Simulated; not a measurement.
Worked example: self-consistent single point of NaCu3O4 (Cm, 8 atoms in the cell) in the unnamed code.

Method: PBEsol, PAW files made with PBE (plane waves; the unnamed code).

```xyz
8
Lattice="5.3681 -2.7029 0.0000 5.3681 2.7029 0.0000 -0.0042 0.0000 3.4798" Properties=species:S:1:pos:R:3 pbc="T T T"
Na     0.0706     0.0000     1.7562
Cu     8.1721     0.0000     0.0042
Cu     2.6305     0.0000     0.0303
Cu     5.3916     0.0000     3.4490
O      4.0003     1.3116     0.0291
O      4.0003    -1.3116     0.0291
O      6.7970     1.3073     3.4708
O      6.7970    -1.3073     3.4708
```

Reference input (self-consistent single point, DFT, LDA (PW92), plane waves, PAW files made with PBE): kpoints.mp_grid.grid = 4 4 6; hamiltonian.xc = lda; hamiltonian.pseudopotentials = {kind: paw} (the program's default PAW files); scf.occupations.method = gaussian; scf.occupations.width = 0.136 eV. This run's input differs from it in these lines:

Unnamed-code input:
```diff
@@ -18,3 +18,3 @@
 hamiltonian:
-  xc: lda
+  xc: pbesol
   pseudopotentials: { paw: { folder: ./paw }, kind: paw }
```

Log, with long lists cut:

```
SCF iter   1: F=—  HF=-23481.790003 eV  |F-HF|=—  |Δ(HF+E_count)|=         —  Δρ=9.12e-2  dr2=4.69e0  ethr=3.10e-3  ⟨swp⟩=5.5  Hψ=5930  notcnv=0  defer=19
all-band conjugate gradients solve this SCF's bands
preconditioner: auto → LDOS
SCF iter   2: F=—  HF=-23481.768371 eV  |F-HF|=—  |Δ(HF+E_count)|=   2.16e-2  Δρ=5.65e-2  dr2=2.05e0  ethr=3.10e-3  ⟨swp⟩=3.1  Hψ=3580  notcnv=0  defer=115
   [... lines left out ...]
SCF iter   8: F=—  HF=-23481.229689 eV  |F-HF|=—  |Δ(HF+E_count)|=   1.77e-4  Δρ=6.19e-4  dr2=2.46e-4  ethr=3.05e-6  ⟨swp⟩=2.5  Hψ=2934  notcnv=0  defer=109
SCF iter   9: F=—  HF=-23481.229770 eV  |F-HF|=—  |Δ(HF+E_count)|=   8.08e-5  Δρ=1.14e-4  dr2=8.34e-6  ethr=2.74e-7  ⟨swp⟩=2.1  Hψ=2210  notcnv=0  defer=109
SCF iter  10: F=—  HF=-23481.229734 eV  |F-HF|=—  |Δ(HF+E_count)|=   3.57e-5  Δρ=4.52e-5  dr2=1.39e-6  ethr=9.27e-9  ⟨swp⟩=1.9  Hψ=1919  notcnv=0  defer=109
SCF iter  11: F=-23481.229734 eV  HF=-23481.229734 eV  |F-HF|=6.48e-8  |Δ(HF+E_count)|=   5.61e-9  Δρ=9.99e-6  dr2=7.32e-8  ethr=1.11e-10  ⟨swp⟩=9.7  Hψ=7865  notcnv=0
SCF 1 converged in 11 iterations: F = -23481.229734 eV  dr2 = 7.32e-8
Free energy (F): -23481.229734 eV
Internal energy: -23481.201472 eV  (E = F + TS)
E sigma→0 (E₀):  -23481.215603 eV
Entropy (-TS):   -0.028262 eV (-3.533 meV/atom)
Fermi energy:    7.007392 eV
--- Forces (eV/Å), atoms counted from 1 ---
  atom   1  Na    -0.06656636    -0.00000000    -0.02640085
  atom   2  Cu    -0.52116950    -0.00000000    -0.07666736
  atom   3  Cu     0.55252638     0.00000000    -0.07736013
  atom   4  Cu     0.04213304     0.00000000     0.10245151
  atom   5  O     -0.00661006    -0.60432038     0.03566474
  atom   6  O     -0.00661006     0.60432038     0.03566474
  atom   7  O      0.00314875    -0.55833781     0.00332067
  atom   8  O      0.00314875     0.55833781     0.00332067
--- Stress (GPa, compression-positive) ---
       -3.306396       0.000000      -0.064419
        0.000000      -3.662266      -0.000000
       -0.064419      -0.000000      -0.994286
  P = ⅓ Tr σ = -2.6543 GPa (-26.543 kbar)
  The stress holds the Pulay correction. Without it, at fixed plane waves, as pw.x and ABINIT print it: P = -3.0145 GPa
```

The run converged in 11 iterations. Against the reference run the pressure goes from -7.82 to -2.65 GPa and the largest force goes from 0.725 to 0.605 eV/Å.

The starting cell comes from a database of computed structures (which also holds hypothetical and non-ambient phases and stackings), without a prior relaxation at this level. Its lattice was rescaled by a random factor within 2.5 % of one. Spin polarisation is off, so a magnetic state, if there is one, cannot be reached. The unnamed code's pressure includes its estimate of the finite-basis (Pulay) stress. The run gives no clean gap (levels at the Fermi energy touch, overlap or are partly filled at this smearing), which alone does not show that the compound is a metal.
